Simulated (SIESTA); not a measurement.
SIESTA run on BN (zinc blende with the B atom moved off its site, which lowers the symmetry to R3m; 2 atoms in the cell): self-consistent single point.

Method of the run: GGA PBE, numerical atomic orbitals TZDP, PseudoDojo PBE standard norm-conserving potentials (rewritten from UPF to PSML) in SIESTA.

The change in words: lattice scaled by 0.98; PAO.BasisSize: DZP → TZDP. Reference geometry:
```xyz
2
Lattice="0.0000 1.7985 1.7985 1.7985 0.0000 1.7985 1.7985 1.7985 0.0000" Properties=species:S:1:pos:R:3 pbc="T T T"
B      0.0289     0.0289     0.0289
N      0.8992     0.8992     0.8992
```

Reference input (self-consistent single point, DFT, GGA PBE, numerical atomic orbitals DZP, PseudoDojo PBE standard norm-conserving potentials (rewritten from UPF to PSML)): XC.functional = GGA; XC.authors = PBE; potentials = PseudoDojo PBE standard; PAO.BasisSize = DZP; PAO.EnergyShift = 0.005 Ry; MeshCutoff = 350 Ry; kgrid.MonkhorstPack = 4 4 4; OccupationFunction = FD; ElectronicTemperature = 232.09 K; MaxSCFIterations = 150; SCF.Mixer.Method = Broyden; SCF.Mixer.Weight = 0.1. This run's input differs from it in these lines:

```diff
@@ -12,5 +12,5 @@
 %block LatticeVectors
-     0.000000000    1.798462000    1.798462000
-     1.798462000    0.000000000    1.798462000
-     1.798462000    1.798462000    0.000000000
+     0.000000000    1.762493000    1.762493000
+     1.762493000    0.000000000    1.762493000
+     1.762493000    1.762493000    0.000000000
 %endblock LatticeVectors
@@ -18,4 +18,4 @@
 %block AtomicCoordinatesAndAtomicSpecies
-     0.028868912    0.028868912    0.028868912  1
-     0.899231000    0.899231000    0.899231000  2
+     0.028291538    0.028291538    0.028291538  1
+     0.881246500    0.881246500    0.881246500  2
 %endblock AtomicCoordinatesAndAtomicSpecies
@@ -24,3 +24,3 @@
 XC.authors                   PBE
-PAO.BasisSize                DZP
+PAO.BasisSize                TZDP
 PAO.EnergyShift              0.005 Ry
```

Log, with long lists cut:

```
reinit: Reading from file input.fdf

reinit: System Name: BN
reinit: System Label: siesta
[...]
POLgen: Polarization orbital for state 2p
Split-norm parameter is too small, (degenerate 2nd zeta):   0.150000
stopping program
stopping program

Stopping Program from Node:    0
Stopping Program from Node:    0
```

The program stopped before any SCF iteration, while it generated the basis. TZDP asks for a second zeta of the polarization orbital, and at a split norm of 0.15 SIESTA found it degenerate. DZP has only one polarization zeta and doesn't need this split. The change of lattice plays no part in the stop.

The starting cell has typed, rounded lattice constants, without a prior relaxation at this level. Its lattice was rescaled by up to half a per cent. One atom was moved a little off its site on purpose. For this run, on top of that: lattice scaled by 0.98.
